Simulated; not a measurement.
Cell and atoms of amorphous Si30N40:

```yaml
crystal:
  lattice:
    - [9.45493, 0.00000, 0.00000]
    - [0.00000, 9.45493, 0.00000]
    - [0.00000, 0.00000, 9.45493]
  atoms:
    - { symbol: Si, position: [0.50221, 0.02287, 0.59843] }
    - { symbol: Si, position: [0.15129, 0.54071, 0.39872] }
    - { symbol: Si, position: [0.01355, 0.05179, 0.31443] }
    - { symbol: Si, position: [0.03151, 0.05533, 0.65369] }
    - { symbol: Si, position: [0.37089, 0.08643, 0.34846] }
    - { symbol: Si, position: [0.76712, 0.71217, 0.97790] }
    - { symbol: Si, position: [0.80638, 0.95052, 0.48540] }
    - { symbol: Si, position: [0.03410, 0.80438, 0.04735] }
    - { symbol: Si, position: [0.23861, 0.23747, 0.52284] }
    - { symbol: Si, position: [0.49925, 0.32279, 0.15980] }
    - { symbol: Si, position: [0.45170, 0.07602, 0.90451] }
    - { symbol: Si, position: [0.38417, 0.76002, 0.38268] }
    - { symbol: Si, position: [0.04362, 0.32776, 0.15544] }
    - { symbol: Si, position: [0.38807, 0.40370, 0.87483] }
    - { symbol: Si, position: [0.45419, 0.84557, 0.12682] }
    - { symbol: Si, position: [0.24176, 0.80110, 0.60772] }
    - { symbol: Si, position: [0.14451, 0.59897, 0.80999] }
    - { symbol: Si, position: [0.75248, 0.37953, 0.96391] }
    - { symbol: Si, position: [0.23273, 0.08264, 0.10499] }
    - { symbol: Si, position: [0.17926, 0.25590, 0.84960] }
    - { symbol: Si, position: [0.27248, 0.57382, 0.10655] }
    - { symbol: Si, position: [0.66765, 0.46003, 0.73144] }
    - { symbol: Si, position: [0.88028, 0.57074, 0.25016] }
    - { symbol: Si, position: [0.74319, 0.80090, 0.22682] }
    - { symbol: Si, position: [0.94275, 0.82114, 0.73223] }
    - { symbol: Si, position: [0.76691, 0.28651, 0.22118] }
    - { symbol: Si, position: [0.62498, 0.52462, 0.41640] }
    - { symbol: Si, position: [0.88351, 0.61567, 0.56583] }
    - { symbol: Si, position: [0.37120, 0.53499, 0.60132] }
    - { symbol: Si, position: [0.73142, 0.11541, 0.72891] }
    - { symbol: N, position: [0.96529, 0.03792, 0.48793] }
    - { symbol: N, position: [0.39769, 0.87849, 0.55874] }
    - { symbol: N, position: [0.24552, 0.42346, 0.50963] }
    - { symbol: N, position: [0.21127, 0.71467, 0.43786] }
    - { symbol: N, position: [0.38315, 0.18548, 0.19267] }
    - { symbol: N, position: [0.12230, 0.21815, 0.02343] }
    - { symbol: N, position: [0.11204, 0.89404, 0.69607] }
    - { symbol: N, position: [0.63374, 0.80689, 0.07446] }
    - { symbol: N, position: [0.48461, 0.45298, 0.72664] }
    - { symbol: N, position: [0.36595, 0.70103, 0.19397] }
    - { symbol: N, position: [0.36112, 0.22127, 0.87094] }
    - { symbol: N, position: [0.28529, 0.65733, 0.70951] }
    - { symbol: N, position: [0.47180, 0.60633, 0.46270] }
    - { symbol: N, position: [0.80487, 0.94337, 0.30523] }
    - { symbol: N, position: [0.41405, 0.45291, 0.04996] }
    - { symbol: N, position: [0.96774, 0.55016, 0.40938] }
    - { symbol: N, position: [0.20763, 0.43255, 0.84305] }
    - { symbol: N, position: [0.93352, 0.21177, 0.25391] }
    - { symbol: N, position: [0.71998, 0.54940, 0.89712] }
    - { symbol: N, position: [0.18667, 0.12883, 0.36926] }
    - { symbol: N, position: [0.74120, 0.29973, 0.79597] }
    - { symbol: N, position: [0.36246, 0.96643, 0.01211] }
    - { symbol: N, position: [0.90381, 0.81106, 0.91024] }
    - { symbol: N, position: [0.61821, 0.36549, 0.31005] }
    - { symbol: N, position: [0.09737, 0.95480, 0.15715] }
    - { symbol: N, position: [0.40845, 0.16168, 0.51564] }
    - { symbol: N, position: [0.71781, 0.63508, 0.30696] }
    - { symbol: N, position: [0.99071, 0.62529, 0.71452] }
    - { symbol: N, position: [0.15463, 0.67106, 0.98679] }
    - { symbol: N, position: [0.56860, 0.03493, 0.78232] }
    - { symbol: N, position: [0.13973, 0.19789, 0.67949] }
    - { symbol: N, position: [0.67779, 0.06045, 0.55420] }
    - { symbol: N, position: [0.65561, 0.26143, 0.06956] }
    - { symbol: N, position: [0.89337, 0.71504, 0.13884] }
    - { symbol: N, position: [0.44527, 0.92254, 0.29703] }
    - { symbol: N, position: [0.73110, 0.50910, 0.57091] }
    - { symbol: N, position: [0.87457, 0.42226, 0.12128] }
    - { symbol: N, position: [0.83261, 0.79307, 0.58357] }
    - { symbol: N, position: [0.15466, 0.47351, 0.21782] }
    - { symbol: N, position: [0.88858, 0.03802, 0.75933] }
```

Methods: PBE, scalar-relativistic without spin-orbit coupling; HSE06, scalar-relativistic without spin-orbit coupling. Neutral PBE cell, which sets geometry, pressure and energy: sampling: a 2×2×2 Γ-centred mesh; Fermi-Dirac width 0.02 eV; no spin polarisation. Exact exchange is cut at the faces of this 9 Å cell, which leaves hybrid gaps a finite-size error.

The cell was made by melting and quenching with the CHGNet potential and then relaxed with DFT. N atoms were pushed apart under 1.9 Å during the dynamics, to hinder bonds among them. It is the lowest in DFT energy of 2 quenches. It is a model cell: composition and starting density were chosen by hand, and all elements were melted together. No dispersion term was used. Its density started from a set value of 2.76 and ended at 2.76 g/cm³. Cooling (nominally 150 K/ps over its main leg) ran many orders faster than in experiment, which tends to leave more defects and strain. One small periodic cell is one sample of the glass; other quenches scatter about these values. The volume was held where the preparation left it.

Q: Give the pressure, the energy against reference phases and the spacing of the highest filled and lowest empty levels.

A: 
| Quantity | Value |
|---|---|
| Pressure on a 2×2×2 Γ-centred mesh | -3.80 GPa |
| Largest force and stress component on that mesh (the relaxation ran on the zone centre alone) | 0.09 eV/Å and 6.8 GPa |
| Energy relative to beta Si3N4 (lowest mix at this level among the phases computed, not always the ambient ones) | 0.359 eV/atom |
| Level gap on a 2×2×2 Γ-centred mesh (PBE) | 2.07 eV |
| Level gap at the zone centre (PBE) | 2.15 eV |
| Level gap at the zone centre (HSE06) | 3.47 eV |
| Distance between the nearest levels spread over more than a fifth of the atoms or a third of the atoms of their main element (six at least) (PBE, zone centre) | 2.61 eV |

Q: At PBE and the zone centre, how localised are the states just below and above the Fermi level (participation number: the atoms over which a state spreads)?

A: The highest filled state is spread over 7.0 atoms' worth, largest on N32, with weights by element (charge in smoothed Voronoi cells) N 0.91, Si 0.09. The lowest empty state is spread over 35.5 atoms' worth, largest on Si18, with weights by element (charge in smoothed Voronoi cells) Si 0.50, N 0.50.

At PBE the levels at the filled edge of the gap are localised (band-tail or defect states), and the nearest spread-out levels lie 2.6 eV apart at the zone centre.

Cut-offs for bonds: Si-Si 2.60 Å, Si-N 2.32 Å, N-N 1.70 Å. Two cations that share two anions don't count as bonded, nor two that share one unless they lie closer than Si-Si 2.38 Å.

A PBE run started with 1 μB on atoms that lack a bond or may hold spare charge lost its moments; other starts weren't tried.
